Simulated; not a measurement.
## Zn, pressure series

Take Zn in the hcp (Mg type) structure (space group P6_3/mmc, No. 194; a = 2.6358 Å, c = 4.6570 Å) as the base.

Cell and atoms are relaxed at each pressure.

The values are results of PBEsol (PAW, no spin-orbit coupling), not measurements.

Candidates:
(a) pressure 9 GPa
(b) pressure 0.9 GPa
(c) pressure 30 GPa
(d) pressure −1 GPa

Before the change:

The c/a ratio comes out as 1.767.

Task: Order them by c/a ratio, highest first.

Result: (d) pressure −1 GPa (1.775), (b) pressure 0.9 GPa (1.761), (a) pressure 9 GPa (1.729), (c) pressure 30 GPa (1.698)

Load acts through the strain it causes; cell and atoms are relaxed under it. No phonon test of stability was made. No other phases were tried under pressure.
